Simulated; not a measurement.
## CdSe, response to strain

Take CdSe in the zinc blende structure (space group F-43m, No. 216; a = 6.196 Å) as the base. Axes: x, y, z lie along the cube axes.

Strains are applied to the cell and any free atomic positions relax; under biaxial strain the out-of-plane vector relaxes too.

All numbers come from PBE (PAW, no SOC).

Notes on the quantities. pressure: mean of the normal stresses, compression positive.

```csv
variant,pressure,ratio −ε⊥/ε∥
base,-0.01 GPa,–
"biaxial strain −2.50 %, plane normal [001], relaxed out of plane",0.74 GPa,1.34
"biaxial strain −1.00 %, plane normal [001], relaxed out of plane",0.28 GPa,1.35
"biaxial strain −0.50 %, plane normal [001], relaxed out of plane",0.14 GPa,–
"biaxial strain +0.50 %, plane normal [001], relaxed out of plane",-0.14 GPa,–
"biaxial strain +1.00 %, plane normal [001], relaxed out of plane",-0.27 GPa,1.41
"biaxial strain +1.50 %, plane normal [001], relaxed out of plane",-0.40 GPa,1.41
"biaxial strain +2.00 %, plane normal [001], relaxed out of plane",-0.53 GPa,1.42
"biaxial strain +2.50 %, plane normal [001], relaxed out of plane",-0.65 GPa,1.42
"biaxial strain +3.00 %, plane normal [001], relaxed out of plane",-0.77 GPa,1.43
```

Whether these cells are dynamically stable was not tested.
